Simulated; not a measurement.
GaAs in the zinc blende type, held in plane at the (001) lattices named and relaxed along the normal at PBE; compressive side. Strains are counted from a GaAs lattice slightly smaller than the relaxed one behind the row names, so that "GaAs -3 %" stands at -2.970. Left out are strains over 5 %, unequal in-plane strains and gaps under 0.1 eV.

Methods: PBE (plane waves to 420 eV, PAW); HSE06 (plane waves to 420 eV, PAW). Geometries and values that name no level are of the first. Spin–orbit coupling is left out; PBE gaps are too small against experiment. HSE06 ran on meshes of its own (5×5×4); its edges and gaps are taken over the mesh and over extra points off it, mostly where PBE has its edges.

| in-plane lattice of | in-plane strain (%) | HSE06 gap (eV) |
|---|---|---|
| GaP | -4.160 | 1.22 |
| AlAs -3 % | -3.280 | 1.19 |
| GaP +1 % | -3.200 | 1.19 |
| GaAs -3 % | -2.970 | 1.18 |
| GaP +2 % | -2.240 | 1.14 |
| GaAs -2 % | -1.970 | 1.13 |
| Ge -2 % | -1.640 | 1.11 |
| AlAs -1 % | -1.280 | 1.09 |
| GaAs -1 % | -0.9700 | 1.07 |
| AlAs | -0.2800 | withheld |
| ZnSe | -0.2200 | 1.03 |

Q: Fit y = a + b x to the rows shown by least squares, with x the second column and y the third, and predict the withheld row.

A: The fit gives a = 1.026 and b = -0.0498, with a root-mean-square miss of 0.006 on the rows shown. At x = -0.2800 it predicts 1.04; the run gives 1.03, a miss of +0.01.
